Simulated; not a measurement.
Functionals compared on the (110) surface of NbAs in its 1x1 cell (cut with top plane As + Nb, bottom plane As + Nb), outermost plane spacing 1.23 Å in the ideal cut, in the program (plane waves, PAW). The structure was relaxed with PBE; the other rows are single points on it, each with its references at the same level. Cutoff 420 eV (500 eV for r2SCAN).

Slab: 18 atoms, As9Nb9, 9.8 Å thick at the start (thin: gaps and levels are the slab's own); k 8x7x1, smearing 0.1 eV, dipole-corrected; all atoms relaxed; held to the start's symmetry, so lower structures may exist; no spin, no spin-orbit, no U. These notes are the PBE run's.

| functional | surface energy (J/m²) | work function of the top face (eV) | rough cost of the single point |
|---|---|---|---|
| PBE | 1.87 | 3.98 | – |
| LDA | 2.32 | 4.28 | around 7 core-minutes (rough) |
| PBEsol | 2.18 | 4.07 | very roughly 7 core-minutes |
| RPBE | 1.67 | 3.84 | roughly 7 core-minutes |
| r2SCAN | 1.99 | 3.97 | very roughly 12 core-minutes |

The program is an electronic-structure code.
